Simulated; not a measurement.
## How far PBE and r2SCAN part for Rh2Ge

The parent structure is Rh2Ge (space group Pnma, No. 62; a = 5.5152 Å, b = 4.0524 Å, c = 7.6529 Å).

(Cell as relaxed with PBE.)

Levels (PAW, earlier PAW set): PBE (420 eV, no SOC); r2SCAN (500 eV, no spin-orbit coupling).

Each level relaxes its own structure.

```csv
quantity,PBE,r2SCAN
volume per atom,14.25 Å³,…
space group,Pnma (No. 62),…
band gap,zero,…
```

Problem. Given the PBE results, estimate those of r2SCAN.

Solution. 
- volume per atom, r2SCAN: 13.91 Å³
- space group, r2SCAN: Pnma (No. 62)
- band gap, r2SCAN: zero

PBE's volume per atom lies 0.345 Å³ above r2SCAN's (2.5 %); the two agree on the space group and band gap. Neither level is exact; r2SCAN is the comparison here, not a measurement.

No phonon test of stability was made. The final runs are not spin-polarised. A zero or small gap of Rh2Ge can be the functional's error rather than a property of the material.
